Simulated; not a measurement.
Thermal properties of BN (zinc blende, F-43m) at 300 K from quasi-harmonic approximation (plane waves, PAW), for several functionals and conditions. The first row is the reference, at zero pressure. Dynamical quadrupoles are not included in the interpolation of the phonons between the solved wave vectors.

| run | q mesh / k mesh | V (Å³/atom) | α_L (10⁻⁶/K) | bulk modulus B_T (GPa) | γ | C_P (J/mol/K) |
|---|---|---|---|---|---|---|
| LDA | 8×8×8 / 16×16×16 | 5.81 | 1.7 | 391 | 0.85 | 16.1 |
| LDA, coarser phonon mesh (5×5×5) | 5×5×5 / 15×15×15 | 5.81 | 1.7 | 391 | 0.85 | 16.1 |
| PBEsol | 8×8×8 / 16×16×16 | 5.93 | 1.8 | 375 | 0.86 | 16.6 |
| LDA, pressure 15 GPa | 8×8×8 / 16×16×16 | 5.60 | [?] | [?] | 0.79 | 15.1 |
| LDA, pressure 30 GPa | 8×8×8 / 16×16×16 | 5.43 | 1.1 | 497 | 0.74 | 14.3 |
| LDA, pressure 5 GPa | 8×8×8 / 16×16×16 | 5.74 | 1.5 | 409 | 0.83 | 15.7 |

**Question.** What belongs in the gaps?

**Answer.** 
- LDA, pressure 15 GPa, α_L (10⁻⁶/K): 1.3
- LDA, pressure 15 GPa, bulk modulus B_T (GPa): 445

Whether this phase is the stable one at each condition was not tested.

The PAW data sets were generated under PBE and serve the other functionals too.

The program is a code for electronic structure.
